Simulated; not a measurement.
We look at the surface energy of the Ta2ZnN(0001) slab, the mean of its two faces. Reaction: 2 Ta2ZnN (P6₃/mmc) → cell A.

Cell A: a slab of Ta2ZnN (P6₃/mmc) cut along (0001), 8 atoms, hexagonal cell of 3.08 Å (8.2 Å²), symmetry P3m1 within 0.02 Å, 11.4 Å thick under 16 Å of vacuum, in-plane vectors held at the crystal's; planes from bottom to top: (Zn | Ta | N | Ta) × 2, its two faces unlike (dipole correction applied); all atoms within 0.5 Å of the crystal's sites, in a cell too small to show a reconstruction; the host is a structure built by hand that this text hasn't matched to a measured one; spin state with PBE: run without spin, k-point mesh 18×18×1.
```yaml
crystal:
  lattice:
    - [3.08355, 0.00000, 0.00000]
    - [-1.54178, 2.67043, 0.00000]
    - [0.00000, 0.00000, 27.48266]
  atoms:
    - { symbol: Zn, position: [0.33333, 0.66667, 0.54077] }
    - { symbol: Zn, position: [0.66667, 0.33333, 0.29303] }
    - { symbol: Ta, position: [0.33333, 0.66667, 0.70889] }
    - { symbol: Ta, position: [0.66667, 0.33333, 0.46064] }
    - { symbol: Ta, position: [0.66667, 0.33333, 0.62116] }
    - { symbol: Ta, position: [0.33333, 0.66667, 0.37197] }
    - { symbol: N, position: [0.00000, 0.00000, 0.66529] }
    - { symbol: N, position: [0.00000, 0.00000, 0.41622] }
```

Reference: Ta2ZnN (P6₃/mmc), 8 atoms in the cell, the relaxed perfect crystal repeated, atoms not moved again; this is a structure built by hand that this text hasn't matched to a measured one, k-point mesh 18×18×4 on the run's own vectors.

All numbers come from an electronic-structure code, plane waves with PAW, the program's default PAW set, cutoff 420 eV. The structures are at rest with PBE, within the held lattices. Neutral cells; Fermi-Dirac smearing of at most 0.10 eV in the solids, energies taken to zero width. A dispersion term (D3(BJ), or D4 for r2SCAN) was computed beside these levels and is taken off wherever the name lacks it. Static lattices, no vibrational contributions. Cells are local rest points, mostly with their start's symmetry. The runs are scalar-relativistic, without spin-orbit coupling. No correction for cell size.

Question: Estimate the value that PBE returns for this input.

Answer: 1.80 J/m², for 2 Ta2ZnN (P6₃/mmc) → cell A.
